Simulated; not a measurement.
## A computed series for CaVO3: response to strain

Take CaVO₃ in the cubic perovskite structure (space group Pm-3m, No. 221; a = 3.754 Å; a cell from a computed database, its experimental status unchecked) as the base. Axes: x, y, z lie along the cube axes.

Strains are applied to the cell and any free atomic positions relax; under biaxial strain the out-of-plane vector relaxes too; under stress the whole cell relaxes.

Method: plane-wave PAW DFT at the PBEsol level (unnamed code 420 eV), no SOC.

Notes on the quantities. energy relative to the base: free energy F.

```csv
case,energy relative to the base,shortest interatomic distance
base,0 meV/atom,1.877 Å
"biaxial strain −0.81 %, plane normal [001], relaxed out of plane",+1.9 meV/atom,1.862 Å
"biaxial strain −0.28 %, plane normal [001], relaxed out of plane",+0.2 meV/atom,1.872 Å
"uniaxial stress, 8 GPa compression along x",+5.5 meV/atom,1.836 Å
"uniaxial stress, 2 GPa compression along x",+0.4 meV/atom,1.866 Å
```

Without a gap, meshes like the base's 12×12×12 leave anisotropic stresses uncertain by several tenths of a GPa, and small strain energies with them. Beyond what the load breaks, stability against distortions was not tested. Starting moments died away, wholly or in part, for the base; another magnetic solution may exist. No Hubbard U is applied, and correlation can decide whether such a compound is a metal. The final runs are not spin-polarised. An odd electron count without spin: CaVO3. Many cubic perovskites are stable only at high temperature; tilts and polar distortions were not tested.
